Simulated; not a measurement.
Start from HgSe in the zinc blende structure (space group F-43m, No. 216).

```yaml
crystal:
  lattice:
    - [0.00000, 3.06660, 3.06660]
    - [3.06660, 0.00000, 3.06660]
    - [3.06660, 3.06660, 0.00000]
  atoms:
    - { symbol: Se, position: [0.25000, 0.25000, 0.25000] }
    - { symbol: Hg, position: [0.00000, 0.00000, 0.00000] }
```

Cartesian axes are those of the cell as printed.

Computed with PBEsol (PAW; 420 eV plane waves; no SOC), earlier PAW set.

Before the change:

The pressure is 0.0 GPa.

Modification: uniaxial strain ε_yy = −2.74 %, all other strain components held at zero, atoms relaxed at fixed cell.

Question: What does the calculation give for the pressure after the change?

Answer: The pressure (mean of the normal stresses, compression positive) goes from zero to 1.5 GPa.

With Hg present, leaving out spin-orbit coupling can change the band edges. Whether these cells are dynamically stable was not tested. All final runs are without spin polarisation.
